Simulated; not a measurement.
## Pressure series in PbS

Take PbS in the rock salt structure (space group Fm-3m, No. 225; a = 5.903 Å) as the base.

Cell and atoms are relaxed at each pressure.

Method: PBEsol, without spin-orbit coupling.

| variant | width of the top valence band | band gap | density |
|---|---|---|---|
| base | 3.58 eV | 0.19 eV | 7.73 g/cm³ |
| pressure −2 GPa | 3.30 eV | 0.33 eV | (withheld) |
| pressure −1 GPa | 3.45 eV | (withheld) | 7.59 g/cm³ |
| pressure 0.9 GPa | 3.70 eV | 0.14 eV | 7.84 g/cm³ |
| pressure 2.1 GPa | 3.85 eV | 0.06 eV | 7.99 g/cm³ |

Q: Complete the table.

A: 
- pressure −2 GPa, density: 7.45 g/cm³
- pressure −1 GPa, band gap: 0.26 eV

Spin-orbit coupling, missing from the scalar runs, can matter with Pb. Load acts through the strain it causes; cell and atoms are relaxed under it. No phonon test of stability was made. The zero or small gap of PbS can change with the level of theory.
